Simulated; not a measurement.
**Nearest metal–metal distance (Å) in related cells**

A. Ti (hcp, P6₃/mmc)
B. TiC (rock salt, Fm-3m)
C. Ta (bcc, Im-3m)
D. TaC (rock salt, Fm-3m)
E. WC (P-6m2)

Plane-wave PAW calculations with the program, its PAW set soft_1. Each column's cells are at rest at that level. No structure search was made; lower ones may exist. Mean over the atoms of the rarer kind, with the range where they differ.

| cell | PBE | r2SCAN (own geometry) |
|---|---|---|
| A | 2.880 | 2.874 |
| B | 3.063 | 3.061 |
| C | 2.876 | 2.863 |
| D | 3.165 | 3.156 |
| E | 2.847 | 2.837 |

With PBE the value is lowest for E and highest for D. With r2SCAN (own geometry) the value is lowest for E and highest for D.
